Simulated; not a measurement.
Start from GaP in the zinc blende structure (space group F-43m, No. 216; a = 5.4385 Å).

Modification: Mn takes the place of Ga on all its sites; the structure is relaxed again.

Levels (PAW): PBEsol (420 eV, without spin-orbit coupling); r2SCAN (500 eV, no spin-orbit coupling).

The geometry is relaxed with PBEsol.

PBEsol largest site moment: 1.24 μB
PBEsol pressure: 0.0 GPa
PBEsol magnetic state: ferromagnetic

With r2SCAN at the same geometry, the largest site moment increases by 1.454 μB, from 1.24 μB to 2.70 μB; the pressure goes from zero to 18.5 GPa; the magnetic state remains ferromagnetic.

The cell holds a single Mn atom, so ferromagnetic order is the only magnetic order it allows; antiferromagnetic orders were not tried and may lie lower. Single points use the geometry relaxed with PBEsol. Their cutoffs differ, which shifts pressures a little. No phonon test of stability was made. As relaxed here, MnP is a hypothetical phase, not in the database extracts checked.
